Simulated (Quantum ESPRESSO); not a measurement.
A self-consistent single point of BaH2O2 (P2_1/c, 40 atoms in the cell) with Quantum ESPRESSO

Method of the run: LDA (PZ), GBRV 1.5 ultrasoft (LDA) pseudopotentials (plane waves; Quantum ESPRESSO).

This input was run:

```fortran
&CONTROL
    calculation = 'scf'
    outdir = './out'
    pseudo_dir = './'
    verbosity = 'high'
    tprnfor = .true.
    tstress = .true.
/
&SYSTEM
    ibrav = -12
    A = 6.950488000
    B = 8.069650000
    C = 10.262934108
    cosAC = -0.49977929760
    nat = 40
    ntyp = 3
    ecutwfc = 40
    ecutrho = 200
    occupations = 'fixed'
    nbnd = 100
/
&ELECTRONS
    conv_thr = 1.0d-10
/
ATOMIC_SPECIES
Ba   137.3270  ba_lda_v1.uspp.F.UPF
H      1.0080  h_lda_v1.4.uspp.F.UPF
O     15.9990  o_lda_v1.2.uspp.F.UPF
ATOMIC_POSITIONS {bohr}
Ba    3.550389676   13.420869460    1.248784422
Ba   -0.108657941    1.828558962   15.549499436
Ba    4.737735568    5.796155249    7.150357507
Ba   -1.296003833    9.453273173    9.647926351
Ba    5.848434444   14.688096961   10.989269317
Ba   -2.406702709    0.561331460    5.809014541
Ba   -7.253096218    7.063382751   14.208156470
Ba   10.694827953    8.186045671    2.590127388
H     5.828716474    1.580450762    4.759961714
H    -2.386984739   13.668977660   12.038322144
H     2.459408770    9.205164972    3.639180215
H     0.982322965    6.044263449   13.159103643
H    -4.766876601    2.914013277   13.474071465
H     8.208608335   12.335415145    3.324212393
H     3.362214826   10.538727488   11.723354322
H     0.079516908    4.710700934    5.074929536
H     1.649363154    3.001544996    1.199733433
H     1.792368580   12.247883425   15.598550425
H     6.638762089   10.626259207    7.199408496
H    -3.197030355    4.623169215    9.598875362
H     1.289637651    2.686034322   10.483137024
H     2.152094084   12.563394099    6.315146834
H    -2.694299425   10.310748533   14.714288763
H     6.136031160    4.938679889    2.083995095
O     5.431074513    0.622481668    6.264248034
O    -1.989342778   14.626946753   10.534035825
O     2.857050731    8.247195879    2.134893895
O     0.584681004    7.002232543   14.663389963
O    -5.298345681    2.135072473   15.049582509
O     8.740077416   13.114355948    1.748701350
O     3.893683907    9.759786684   10.147843279
O    -0.451952172    5.489641738    6.650440579
O     0.164487035    2.581880726    2.136237758
O     3.277244700   12.667547695   14.662046100
O     8.123638209   10.206594937    6.262904171
O    -4.681906474    5.042833485   10.535379687
O     2.707680504    3.326357822   11.415441779
O     0.734051230   11.923070600    5.382842079
O    -4.112342278   10.951072032   13.781984009
O     7.554074013    4.298356389    3.016299850
K_POINTS {automatic}
3 2 2  0 0 0
```

Output, abridged:

```
     G-vector sticks info
     --------------------
     sticks:   dense  smooth     PW     G-vecs:    dense   smooth      PW
     Sum        3199    2553    691               160763   115043   16309

     bravais-lattice index     =          -12
     lattice parameter (alat)  =      13.1345  a.u.
     unit-cell volume          =    3364.5938 (a.u.)^3
     number of atoms/cell      =           40
     number of atomic types    =            3
     number of electrons       =       192.00
     number of Kohn-Sham states=          100
     kinetic-energy cutoff     =      40.0000  Ry
     charge density cutoff     =     200.0000  Ry
     scf convergence threshold =      1.0E-10
     mixing beta               =       0.7000
     number of iterations used =            8  plain     mixing
     Exchange-correlation= SLA  PZ   NOGX NOGC
                           (   1   1   0   0   0   0   0)

     crystal axes: (cart. coord. in units of alat)
               a(1) = (   1.000000   0.000000   0.000000 )
               a(2) = (   0.000000   1.161019   0.000000 )
               a(3) = (  -0.737963   0.000000   1.278942 )

     reciprocal axes: (cart. coord. in units 2 pi/alat)
               b(1) = (  1.000000 -0.000000  0.577011 )
               b(2) = (  0.000000  0.861312 -0.000000 )
               b(3) = (  0.000000  0.000000  0.781896 )

     ./ba_lda_v1.uspp.F.UPF
     Pseudo is Ultrasoft + core correction, Zval = 10.0
     Using radial grid of  907 points,  7 beta functions with:
     Q(r) pseudized with  6 coefficients,  rinner =    1.700   1.700   1.700
                                                       1.700   1.700   1.700
                                                       1.700

     ./h_lda_v1.4.uspp.F.UPF
     Pseudo is Ultrasoft, Zval =  1.0
     Using radial grid of  615 points,  2 beta functions with:
     Q(r) pseudized with  8 coefficients,  rinner =    0.700

     ./o_lda_v1.2.uspp.F.UPF
   [... lines left out ...]
        38        O      tau(  38) = (  0.2923600  0.7818700  0.3204400  )
        39        O      tau(  39) = (  0.2923600  0.7181300  0.8204400  )
        40        O      tau(  40) = (  0.7076400  0.2818700  0.1795600  )

     number of k points=     8
                       cart. coord. in units 2pi/alat
        k(    1) = (   0.0000000   0.0000000   0.0000000), wk =   0.1666667
        k(    2) = (   0.0000000   0.0000000  -0.3909482), wk =   0.1666667
        k(    3) = (   0.0000000  -0.4306561   0.0000000), wk =   0.1666667
        k(    4) = (   0.0000000  -0.4306561  -0.3909482), wk =   0.1666667
        k(    5) = (   0.3333333   0.0000000   0.1923369), wk =   0.3333333
        k(    6) = (   0.3333333   0.0000000  -0.1986114), wk =   0.3333333
        k(    7) = (   0.3333333  -0.4306561   0.1923369), wk =   0.3333333
        k(    8) = (   0.3333333  -0.4306561  -0.1986114), wk =   0.3333333

     Dense  grid:   160763 G-vectors     FFT dimensions: (  60,  72,  90)

     Smooth grid:   115043 G-vectors     FFT dimensions: (  54,  64,  80)

     Initial potential from superposition of free atoms

     starting charge     191.8981, renormalised to     192.0000

     negative rho (up, down):  7.829E-01 0.000E+00
     Self-consistent Calculation

     iteration #  1     ecut=    40.00 Ry     beta= 0.70
     Davidson diagonalization with overlap

---- Real-time Memory Report at c_bands before calling an iterative solver
           986 MiB given to the printing process from OS
           385 MiB allocation reported by mallinfo(arena+hblkhd)
------------------
     ethr =  1.00E-02,  avg # of iterations =  2.0

     negative rho (up, down):  7.492E-01 0.000E+00

     total energy              =   -1096.97888781 Ry
     estimated scf accuracy    <       7.62264198 Ry

     iteration #  2     ecut=    40.00 Ry     beta= 0.70
     Davidson diagonalization with overlap

---- Real-time Memory Report at c_bands before calling an iterative solver
          1298 MiB given to the printing process from OS
           416 MiB allocation reported by mallinfo(arena+hblkhd)
------------------
     ethr =  3.97E-03,  avg # of iterations =  3.0

     negative rho (up, down):  7.354E-01 0.000E+00

     total energy              =   -1098.42140214 Ry
   [... lines left out ...]
     estimated scf accuracy    <       0.10125964 Ry

   [... 10 blocks of this kind left out ...]

     iteration # 14     ecut=    40.00 Ry     beta= 0.70
     Davidson diagonalization with overlap

---- Real-time Memory Report at c_bands before calling an iterative solver
          1326 MiB given to the printing process from OS
           444 MiB allocation reported by mallinfo(arena+hblkhd)
------------------
     ethr =  1.00E-13,  avg # of iterations =  4.8

     negative rho (up, down):  7.221E-01 0.000E+00

     total energy              =   -1100.63238710 Ry
     estimated scf accuracy    <          2.5E-10 Ry

     iteration # 15     ecut=    40.00 Ry     beta= 0.70
     Davidson diagonalization with overlap

---- Real-time Memory Report at c_bands before calling an iterative solver
          1326 MiB given to the printing process from OS
           444 MiB allocation reported by mallinfo(arena+hblkhd)
------------------
     ethr =  1.00E-13,  avg # of iterations =  2.0

     negative rho (up, down):  7.221E-01 0.000E+00
     End of self-consistent calculation

          k = 0.0000 0.0000 0.0000 ( 14385 PWs)   bands (ev):

   -19.7922 -19.6805 -19.6599 -19.6588 -19.6191 -19.6100 -19.6095 -19.6057
   -12.3446 -12.2505 -12.2447 -12.1869 -12.1540 -12.1343 -12.1184 -12.0497
   -11.8688 -11.8683 -11.7583 -11.7181 -11.6934 -11.6199 -11.6148 -11.6122
    -5.3158  -5.2906  -5.2847  -5.2345  -5.0748  -5.0717  -5.0629  -5.0609
    -5.0527  -4.9865  -4.9578  -4.8770  -4.8743  -4.7913  -4.7814  -4.7760
    -4.7579  -4.7202  -4.7115  -4.7095  -4.6034  -4.5781  -4.5690  -4.5401
    -0.1072  -0.0105   0.0271   0.2860   0.3897   0.4939   0.5521   0.5855
     0.7264   0.8394   0.8771   1.0664   1.1448   1.2107   1.3102   1.3798
     3.4081   3.4324   3.6048   3.6911   3.7540   3.7954   3.8203   3.8252
     3.8602   3.8934   3.9065   3.9274   4.0157   4.0204   4.1462   4.1603
     4.2248   4.2475   4.2957   4.2994   4.3434   4.3601   4.3770   4.3867
     4.4299   4.4911   4.4912   4.5358   4.6124   4.6219   4.6653   4.8715
     9.1626  10.3187  10.3785  10.7000

     occupation numbers
     1.0000   1.0000   1.0000   1.0000   1.0000   1.0000   1.0000   1.0000
     1.0000   1.0000   1.0000   1.0000   1.0000   1.0000   1.0000   1.0000
     1.0000   1.0000   1.0000   1.0000   1.0000   1.0000   1.0000   1.0000
     1.0000   1.0000   1.0000   1.0000   1.0000   1.0000   1.0000   1.0000
     1.0000   1.0000   1.0000   1.0000   1.0000   1.0000   1.0000   1.0000
     1.0000   1.0000   1.0000   1.0000   1.0000   1.0000   1.0000   1.0000
     1.0000   1.0000   1.0000   1.0000   1.0000   1.0000   1.0000   1.0000
     1.0000   1.0000   1.0000   1.0000   1.0000   1.0000   1.0000   1.0000
     1.0000   1.0000   1.0000   1.0000   1.0000   1.0000   1.0000   1.0000
     1.0000   1.0000   1.0000   1.0000   1.0000   1.0000   1.0000   1.0000
     1.0000   1.0000   1.0000   1.0000   1.0000   1.0000   1.0000   1.0000
     1.0000   1.0000   1.0000   1.0000   1.0000   1.0000   1.0000   1.0000
     0.0000   0.0000   0.0000   0.0000

          k = 0.0000 0.0000-0.3909 ( 14386 PWs)   bands (ev):

   -19.7467 -19.7467 -19.6544 -19.6544 -19.6216 -19.6216 -19.5954 -19.5954
   [... lines left out ...]
     highest occupied, lowest unoccupied level (ev):     4.8715    9.1626
!    total energy              =   -1100.63238710 Ry
   [... lines left out ...]

     negative rho (up, down):  7.221E-01 0.000E+00

     Forces acting on atoms (cartesian axes, Ry/au):

     atom    1 type  1   force =    -0.00008777    0.00388110    0.00131572
     atom    2 type  1   force =     0.00008777   -0.00388110   -0.00131572
     atom    3 type  1   force =     0.00008777    0.00388110   -0.00131572
     atom    4 type  1   force =    -0.00008777   -0.00388110    0.00131572
     atom    5 type  1   force =     0.00364668    0.00004287    0.00087532
     atom    6 type  1   force =    -0.00364668   -0.00004287   -0.00087532
   [... 29 lines left out ...]
     atom   36 type  3   force =    -0.05830368    0.01345111    0.03845301
     atom   37 type  3   force =     0.04980352    0.03000175    0.03494260
     atom   38 type  3   force =    -0.04980352   -0.03000175   -0.03494260
     atom   39 type  3   force =    -0.04980352    0.03000175   -0.03494260
     atom   40 type  3   force =     0.04980352   -0.03000175    0.03494260

     Total force =     0.371309     Total SCF correction =     0.000005

     negative rho (up, down):  7.221E-01 0.000E+00
          total   stress  (Ry/bohr**3)                   (kbar)     P=        4.41
   0.00007024   0.00000000  -0.00006078           10.33        0.00       -8.94
   0.00000000  -0.00009720   0.00000000            0.00      -14.30        0.00
  -0.00006078   0.00000000   0.00011681           -8.94        0.00       17.18

   JOB DONE.
```

The run converged in 15 iterations.

The starting cell comes from a database of computed structures (which also holds hypothetical and non-ambient phases and stackings), without a prior relaxation at this level. Its lattice was rescaled by a random factor within 2.5 % of one. Forces in this geometry exceed 1 eV/Å.

Cost on one core of a shared machine: roughly 10 min.
